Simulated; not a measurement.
# O on monolayer 1H WS2, one in a 3x3 cell, started at the site 'top S'

These are PBE (plane waves to 420 eV, PAW) values and carry that method's errors.

Set-up: 28 atoms; mesh 2x2x1; 0.01 eV smearing; dipole correction on; 1 atoms held, the rest relaxed; held to the part of the start's symmetry that mesh and held atoms allow; spin-polarised, no spin-orbit, no U, no dispersion correction. The starting moment vanished. At the end it is bonded to S. In PBE it is, or lies within 0.03 eV of, the lowest of the starts that converged.

```yaml
adsorption energy against ½ O2(g): -0.33 eV
change_of_the_step_from_the_bottom_to_the_top_vacuum_level_against_the_clean_slab: 0.53 eV
energy_released_by_relaxation: 1.07 eV
height of the binding atom over the mean of the host atoms within 0.3 Å of the top one: 1.399 Å
magnetic_moment_of_the_cell: 0.00 μB
nearest_host_atoms_of_the_binding_atom: S at 1.49 Å, S at 3.48 Å, S at 3.48 Å
largest_move_of_a_host_atom: 0.10 Å
cost: roughly 28 core-minutes
```

A negative adsorption energy means that the adsorbate is more stable on the surface than in its reference.
